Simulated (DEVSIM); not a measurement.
Structure: TiN/SiO2/n-GaSb capacitor, at 300 K.

| layer (left to right) | material | thickness (nm) | Nd (cm⁻³) |
|---|---|---|---|
| 1 | SiO2 | 36.0 | - |
| 2 | GaSb | 7100 | 7.2e15 |

Metal gate on the left, work function 4.7 eV. Fixed charge at the semiconductor interface -5.7e11 cm⁻² (in units of +e); interface traps 2.1e11 cm⁻² eV⁻¹, uniform in energy, neutral level at 0.3 of the gap above the valence band.

Constants are typed, rounded textbook-type inputs, not results; the design itself was drawn at random and stands for no fabricated device. Values at 300 K.

```csv
parameter,SiO2,GaSb
gap (eV),9,0.726
affinity (eV),0.9,4.06
permittivity,3.9,15.7
Nc (cm⁻³),-,2.1e17
Nv (cm⁻³),-,1.8e19
```

Model (solved in DEVSIM): 1D Poisson equation in equilibrium, Boltzmann statistics, complete ionisation; no quantum confinement or tunnelling. Metal contacts follow the ideal Schottky-Mott rule: no Fermi-level pinning, no interface dipoles.

The substrate doping was swept, all else fixed.

```tsv
substrate doping (cm^-3)	minimum of the low-frequency capacitance (μF/cm²)	threshold voltage (band bending 2φF) (V)	flat-band voltage (V)
3.6e14	0.0325	1.10	1.55
7.2e14	0.0348	1.04	1.57
1.4e15	0.0369	0.97	1.60
3.6e15	0.0413	0.82	1.63
7.2e15	0.0452	0.67	1.65
1.4e16	0.0496	0.47	1.68
```

From the first row to the last the minimum of the low-frequency capacitance goes from 0.0325 to 0.0496. From the first row to the last the threshold voltage (band bending 2φF) goes from 1.10 to 0.47.
